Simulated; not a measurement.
metastable polar orthorhombic HfO2: the defect O interstitial started as a split pair with O

The numbers are results of PBE, PAW (plane waves to 420 eV), not measurements. Cell: 96 sites, 2×2×2 repeats of a cell of 12 atoms; final energies on a 2×2×2 shifted mesh. Site at the start: split with O(2). Energies of charged states are corrected for periodic images (point charge plus alignment at distant sites). Dielectric constants: PBE linear response of the host. Host gap at this level: 4.36 eV. These values are not converged in cell size to better than tenths of an eV. PBE underestimates the host's gap, which shifts levels and can delocalise carriers. Spin–orbit coupling is left out, which matters for these heavy elements. Each state is the lowest found from its start.

Formation energies E_f are given with the Fermi level at the valence-band maximum. Chemical conditions: Hf-rich (Δμ(O) = -5.15 eV; only phases computed here count, gases as isolated molecules at 0 K); O-rich (Δμ(O) = 0.00 eV; only phases computed here count, gases as isolated molecules at 0 K). Reference phases: O: O2 molecule in a box.

The name describes the start; the neighbours show where the atoms ended.

Charges with a result: 0, −1, −2. Others weren't obtained, and one of them could lie lower, also by skipping a charge.

A further state could not be aligned with the host and is left out, so the set of levels is incomplete.

| charge | moment (μB) | point group | largest move off a lattice site (Å) | neighbours of the last O atom of the defect at the end (Å) | image correction with alignment (eV) | E_f, Hf-rich (eV) | E_f, O-rich (eV) | above the lowest spin state (eV) |
|---|---|---|---|---|---|---|---|---|
| 0 | not spin-polarised | C1 | 0.26 | O 1.47, Hf 2.10, Hf 2.11, O 2.26 | 0.00 | 7.31 | 2.16 | 0.00 |
| 0 | 0.0 | C1 | 0.26 | O 1.47, Hf 2.10, Hf 2.11, O 2.26 | 0.00 | 7.31 | 2.16 | 0.00 |
| −1 | 1.0 | C1 | 0.33 | O 2.03, Hf 2.04, Hf 2.12, O 2.38, Hf 2.42, O 2.53, O 2.54 | 0.00 | 8.90 | 3.75 | 0.00 |
| −2 | not spin-polarised | C1 | 1.04 | Hf 2.10, Hf 2.11, Hf 2.27, Hf 2.29, O 2.45, O 2.50 | 0.03 | 9.28 | 4.13 | 0.00 |

Point groups are those of the whole cell at tolerances of 0.03 and 0.1 Å ("near" where only the looser one holds); none is given for unsettled states.

Starting moments that weren't kept: charge 0 began with 2 μB and ended with 0.0.

Not the lowest form: the same atoms on another site or from another start ended lower, by 0.49 eV at charge 0; by 0.43 eV at charge −1. The levels below are those of this configuration alone.

Transition levels above the valence-band maximum: ε(0/−1) = 1.59 eV; ε(−1/−2) = 0.37 eV.

Flagged in the runs: a host whose relaxation on this sampling wasn't shown to rest, a strain field that reaches the edge of the cell.
